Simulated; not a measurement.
An H-capped Ge nanowire along [100], 9 atoms a period besides the caps, relaxed period 5.742 Å, atoms relaxed at each strain.

```csv
strain,energy (meV a period),axial force (nN)
-0.015,+3.6,-0.14
+0.015,+4.4,+0.16
```

The numbers are results of PBE (plane waves to 420 eV, PAW), not measurements. Mesh 1×1×6. No spin polarisation. It repeats along c; a and b span vacuum. An idealised model, cut from the bulk lattice. Only distortions within the start's symmetry and period were free. Values not marked SOC lack spin–orbit coupling. Buckling under compression is shut out by symmetry and the short period. Energies are free energies at a Fermi–Dirac width of 0.02 eV, from the unstrained cell.

Largest distance between nuclei across the axis 7.7 Å.

Task: Work out the axial stiffness dF/dε in two ways, and what it means for a modulus.

Result: From the forces: (+0.16 − (-0.14))/0.030 = 10.0 nN. From the energies: (E₊ + E₋)/(ε² c) = 0.0080 eV/(0.015² × 5.742 Å) = 6.19 eV/Å = 9.9 nN. The two agree to within 2 %. A modulus needs an area, which is a convention at this size: a disc as wide as the nuclei (7.7 Å) gives 21 GPa, one 2.5 Å wider 12 GPa.
